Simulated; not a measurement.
Levels about the gap of amorphous As28Se42 (70 atoms in a cell of 1850 Å³, 4.86 g/cm³; zone centre alone, so wide bands show as single levels with stretches between that a denser mesh fills), at the geometry that PBE-D3(BJ) relaxed, where it gives 0.1 GPa on a denser mesh. The participation number counts the atoms over which a state spreads; weights are charges in smoothed Voronoi cells. The levels come from a single point, so bond lengths are those of that geometry. Method of the levels: PBE-D3(BJ), scalar-relativistic without spin-orbit coupling, PAW (unnamed code default set, large-core Se). Sampling: the zone centre alone; Fermi-Dirac width 0.05 eV; no spin polarisation.

It comes from a first-principles melt-quench run, relaxed afterwards. It is a model cell: composition and starting density were chosen by hand, and all elements were melted together. The geometry includes D3(BJ) dispersion. Its density started from a set value of 4.58 and ended at 4.86 g/cm³. The simulated quench (nominally 30 K/ps over its main leg) is rapid and tends to freeze in more defects than a deposited or slowly cooled glass has. One small periodic cell is one sample of the glass; other quenches scatter about these values. The volume was free in the relaxation, at fixed shape. Stress components on the final sampling reach 0.5 GPa.

```csv
"E - E(highest filled), eV",filling,participation number,largest on,weight Se,weight As
-0.41,filled,36.9,"Se, 2 neighbours",0.82,0.18
-0.36,filled,39.2,"Se, 2 neighbours",0.75,0.25
-0.29,filled,29.4,"Se, 1 neighbours",0.76,0.24
-0.24,filled,37.1,"Se, 1 neighbours",0.73,0.27
-0.12,filled,30.4,"Se, 2 neighbours",0.77,0.23
-0.06,filled,28.5,"Se, 2 neighbours",0.74,0.26
0.00,filled,31.4,"Se, 2 neighbours",0.69,0.31
0.90,empty,28.3,"As, 3 neighbours",0.47,0.53
1.00,empty,48.9,"As, 3 neighbours",0.52,0.48
1.03,empty,26.3,"As, 3 neighbours",0.57,0.43
1.15,empty,40.5,"As, 3 neighbours",0.56,0.44
1.23,empty,48.1,"Se, 2 neighbours",0.57,0.43
1.25,empty,40.0,"As, 3 neighbours",0.58,0.42
1.35,empty,41.9,"Se, 2 neighbours",0.61,0.39
```

None of these levels is confined to a few atoms. The least spread is the empty level at +1.03 eV, with a participation number of 26.3 in a cell of 70 atoms; its largest weight is on an As atom, which has 3 neighbours (Se 2.42 Å, As 2.53 Å, Se 2.54 Å).
